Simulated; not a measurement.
**A constructed model of the (111) surface of fcc Ag, a pseudomorphic layer of Hf in the other hollow (bottom of the slab: a bare face, its two planes held)**

Method: PBE (plane waves to 420 eV, PAW).

Slab: 7 atoms, 14.8 Å thick at the start with caps and adatoms; k 15x15x1, smearing 0.1 eV, dipole-corrected; 2 atoms held, the rest relaxed; held to the start's symmetry, so lower structures may exist; no spin, no spin-orbit, no U. In PBE it lies 0.01 eV a 1x1 cell over the lowest computed structure of the same composition (a pseudomorphic layer of Hf in the host's stacking).

```
Property                                               Value
-----------------------------  -----------------------------
work function of the top face                        4.40 eV
energy released by relaxation                        0.14 eV
cost                           very roughly 2.2 core-minutes
```
